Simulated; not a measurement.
ZnTe under load (space group F-43m), the program with r2SCAN with spin-orbit coupling, rigid bands. Condition of this run: hydrostatic pressure 5 GPa (the target of the relaxation). Band gap 1.94 eV, N_c = 1.80e18 cm⁻³ and N_v = 1.37e19 cm⁻³ at 300 K, conductivity masses of 0.157 mₑ (electrons) and 0.421 mₑ (holes). Take k_BT = 0.02585 eV.

Task: What built-in voltage has an abrupt junction with N_A = 1e16 and N_D = 1e17 cm⁻³, all dopants ionised?

Result: V_bi = E_g/e − (k_BT/e) ln(N_c N_v/(N_A N_D)) = 1.94 − 0.02585 × 10.11 = 1.68 V, for the computed gap.

Task: What thermal injection velocity √(2k_BT/πm) limits a ballistic channel?

Result: 1.36e7 cm/s for electrons and 8.29e6 cm/s for holes, a ratio of √(m_h/m_e) = 1.64, for dilute carriers.

Task: Find the intrinsic carrier density and the intrinsic Fermi level.

Result: n_i = √(N_c N_v) exp(−E_g/2k_BT) = 4.97e18 × exp(−37.52) = 2.5e2 cm⁻³. The level lies (k_BT/2) ln(N_v/N_c) = 26 meV from mid-gap (positive towards the conduction band). Each 0.1 eV added to the gap lowers n_i by a factor of 6.9.

Rigid bands with the computed gap; masses take one relaxation time for all states.
